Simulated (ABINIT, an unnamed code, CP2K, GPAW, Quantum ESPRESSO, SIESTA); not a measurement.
**HgSe (F-43m, 2 atoms in the cell) computed with different codes at matched settings**

Self-consistent single point.

```xyz
2
Lattice="0.0000 3.0459 3.0459 3.0459 0.0000 3.0459 3.0459 3.0459 0.0000" Properties=species:S:1:pos:R:3 pbc="T T T"
Hg     0.0000     0.0000     0.0000
Se     4.5688     4.5688     4.5688
```

All programs got the same cell, k-point mesh and kind of occupations (in the unnamed code's words: kpoints.mp_grid.grid = 9 9 9; scf.occupations.method = fermi_dirac; scf.occupations.width = 0.1 eV); potentials, basis and cutoffs are each program's usual ones.

```csv
code,model,pressure (GPa),k-points,cutoff
GPAW,"PBE, GPAW PAW datasets PBE (gpaw-data 1.0.1)",4.60,35,550 eV
CP2K,"PBE, GPW, DZVP-MOLOPT-SR-GTH basis, GTH-PBE potentials (GTH_POTENTIALS)",5.00,365,grid 500 Ry
SIESTA,"GGA PBE, numerical atomic orbitals DZP, PseudoDojo PBE standard norm-conserving potentials (rewritten from UPF to PSML)",2.27,365,grid 350 Ry
ABINIT,"PBE, norm-conserving pseudopotentials (PseudoDojo nc-sr-05 PBE standard)",4.21,35,86 Ry
Quantum ESPRESSO,"PBE, PSlibrary PAW (PBE) pseudopotentials",4.51,35,50 Ry
unnamed code,"PBE, default PAW files",4.25,35,420 eV
```

No clean gap comes from GPAW, CP2K, SIESTA, ABINIT, Quantum ESPRESSO and the unnamed code: levels at the Fermi energy touch, overlap or are partly filled at this smearing.

The spread over the programs that give each value: pressure within 2.73 GPa.

The starting cell comes from a database of computed structures (which also holds hypothetical and non-ambient phases and stackings), without a prior relaxation at this level. Its lattice was rescaled by a random factor within 2.5 % of one. On the unnamed code's run: Spin-orbit coupling is off. In the base run, with a pressure of about 4 GPa the cell is away from its equilibrium volume at this level. The run gives no clean gap (levels at the Fermi energy touch, overlap or are partly filled at this smearing), which alone does not show that the compound is a metal.

Problem. Why do the programs differ, and what cannot be compared?

Solution. Differences of this kind can come from the potentials, where these differ, and from what each basis and cutoff leave unconverged. The valence holds different numbers of electrons (GPAW 24, CP2K 18, SIESTA 36, ABINIT 36, Quantum ESPRESSO 18, the unnamed code 36). The zero of total energies and Fermi levels follows the potentials and each program's conventions, so they are not compared here. CP2K and SIESTA use small atom-centred bases, whose incompleteness enters pressures, forces and empty levels differently from a plane-wave cutoff. The unnamed code's pressure is given at a fixed set of plane waves, as the other plane-wave codes print theirs; with its correction for the finite basis it is 4.28 GPa. The programs reduce the same mesh by symmetry to different extents, which changes the work and not the result. In the pressure, SIESTA (by 2.11) lies more than 1 GPa from the median of the plane-wave programs.

Left out of this page: Elk and FLEUR (not drawn, or without a comparable value).

Keys are those of the unnamed code.
